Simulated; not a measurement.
H on the N site in metastable zinc-blende AlN (start: the N site; 64-site cell, 2×2×2 shifted sampling). Computed with PBE, PAW (plane waves to 420 eV). Total energies of the localised charge states, counted from that of charge +2, and their image corrections (point charge with alignment); the host's valence-band maximum lies at 6.722 eV on the cells' energy zero and its gap is 3.31 eV.

| charge | moment (μB) | E − E(first) (eV) | correction (eV) |
|---|---|---|---|
| +2 | not spin-polarised | 0.000 | 0.739 |
| +1 | 1.0 | 9.849 | 0.148 |
| 0 | not spin-polarised | 18.726 | 0.000 |

Task: Derive the transition levels above the valence-band maximum and say which of them are thermodynamic.

Result: A level is the Fermi energy at which two charges have equal formation energy: ε(q/q′) = [E(q′) + corr(q′) − E(q) − corr(q)] / (q − q′) − E_VBM.
ε(+2/+1) = [(9.849 + 0.148) − (0.000 + 0.739)] / 1 − 6.722 = 2.54 eV
ε(+1/0) = [(18.726 + 0.000) − (9.849 + 0.148)] / 1 − 6.722 = 2.01 eV
Charge +1 lies above the lower envelope where its neighbours cross, so the level that counts is ε(+2/0) = [(18.726 + 0.000) − (0.000 + 0.739)] / 2 − 6.722 = 2.27 eV.
Thermodynamic levels at least 0.1 eV inside the gap: (+2/0) at 2.27 eV. They hold to tenths of an eV in this cell. Only the charges listed were compared. At charge −1 the carrier sat in host band states, shallow at most. The geometries come from one start, and H doesn't stay on the site in all of them: at charge +2 it sits amid its four Al neighbours, at +1 it shifts towards two of them, and at 0 it has moved about 1.9 Å into the interstitial space beside the empty N site. The (+2/0) level thus includes this change of structure. Flagged in the runs: a strain field that reaches the edge of the cell.
